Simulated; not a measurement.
# A computed series for Cs: response to strain

The reference is Cs in the bcc (W type) structure (space group Im-3m, No. 229; relaxed with 0.1 eV smearing).

Space group Im-3m (No. 229); a = 6.1612 Å, b = 6.1612 Å, c = 6.1612 Å, α = 90.00°, β = 90.00°, γ = 90.00°

```tsv
atom	site	symmetry	x	y	z
Cs	2a	m-3m	0.0000	0.0000	0.0000
```
(The calculation used a cell of 1 atom; values per cell refer to that cell.)

Strains are applied to the cell and any free atomic positions relax.

Computed with PBE (PAW; 420 eV plane waves; spin-orbit coupling left out).

Notes on the quantities. energy relative to the base: free energy F.

```
change                    volume per atom  pressure  energy relative to the base
------------------------  ---------------  --------  ---------------------------
base                            116.94 Å³   0.0 GPa                   0 meV/atom
isotropic strain −3.00 %        106.73 Å³   0.2 GPa                +6.0 meV/atom
isotropic strain −2.50 %        108.39 Å³   0.2 GPa                +4.1 meV/atom
isotropic strain −2.00 %        110.07 Å³   0.1 GPa                +2.6 meV/atom
isotropic strain −1.00 %        113.47 Å³   0.1 GPa                +0.6 meV/atom
isotropic strain −0.50 %        115.20 Å³   0.0 GPa                +0.1 meV/atom
isotropic strain +0.50 %        118.71 Å³   0.0 GPa                +0.2 meV/atom
isotropic strain +1.50 %        122.28 Å³  -0.1 GPa                +1.4 meV/atom
isotropic strain +2.50 %        125.93 Å³  -0.1 GPa                +3.8 meV/atom
isotropic strain +3.00 %        127.79 Å³  -0.1 GPa                +5.4 meV/atom
```

Whether these cells are dynamically stable was not tested. All final runs are without spin polarisation.
